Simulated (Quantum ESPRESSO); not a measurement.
Quantum ESPRESSO 7.5, DFT, PBE, plane waves, PseudoDojo 0.5 standard norm-conserving PBE (local tails restored to the Coulomb form): Al(111) slab of 8 layers, 1x1 (Al8), unrelaxed, 8 atoms. Basis and mesh were picked for this test and aren't claimed converged.

```
Item                                                 Value
------------------------  --------------------------------
cell                      2.86, 2.86, 40.37 Å; 90, 90, 60°
task                                                   scf
k mesh                                             14×14×1
ecutwfc                                              40 Ry
ecutrho                                             160 Ry
occupations                                       smearing
smearing                                                mv
degauss                                            0.02 Ry
conv_thr                                          8e-09 Ry
tprnfor                                               true
tstress                                              false
k-point pools (-nk)                                      8
diagonalization                            david (default)
k-points computed                                       24
bands                                                   16
electrons                                               24
G-vectors of the density                             65935
FFT grid                                         24×24×320
symmetry operations                                     12
```

One run each.

All on 8 ranks. Base settings, kept where nothing else is said: mixing_mode = plain (default), mixing_beta = 0.7 (default), mixing_ndim = 8 (default). The settings tried:
- the base settings
- mixing_ndim = 4
- mixing_mode = TF, mixing_beta = 1
- mixing_mode = TF
- mixing_mode = local-TF, mixing_beta = 0.4
- mixing_ndim = 2
- mixing_ndim = 16
- mixing_beta = 1
- mixing_mode = TF, mixing_beta = 0.1
- mixing_beta = 0.1
- mixing_mode = local-TF, mixing_beta = 0.1
- mixing_mode = TF, mixing_beta = 0.4
- mixing_beta = 0.2
- mixing_mode = local-TF
- mixing_beta = 0.4
- mixing_mode = TF, mixing_beta = 0.2
- mixing_mode = local-TF, mixing_beta = 0.2

Q: Predict which of these converge in the fewest SCF iterations.

A: Fewest SCF iterations, with those close behind: mixing_beta = 0.4 (18); mixing_beta = 0.2 (21); mixing_ndim = 4 (21). Most among those that reach the base run's result: mixing_mode = TF, mixing_beta = 0.1 (74). No convergence: mixing_ndim = 2 (not converged after the 100 iterations allowed).

```tsv
setting	SCF iterations	end
mixing_beta = 0.4	18	converged
mixing_beta = 0.2	21	converged
mixing_ndim = 4	21	converged
mixing_beta = 1	22	converged
mixing_mode = local-TF, mixing_beta = 0.4	25	converged
the base settings	27	converged
mixing_mode = local-TF	27	converged
mixing_ndim = 16	27	converged
mixing_beta = 0.1	29	converged
mixing_mode = TF, mixing_beta = 1	29	converged
mixing_mode = TF	30	converged
mixing_mode = local-TF, mixing_beta = 0.2	32	converged
mixing_mode = TF, mixing_beta = 0.4	40	converged
mixing_mode = local-TF, mixing_beta = 0.1	40	converged
mixing_mode = TF, mixing_beta = 0.2	56	converged
mixing_mode = TF, mixing_beta = 0.1	74	converged
mixing_ndim = 2	100	not converged
```
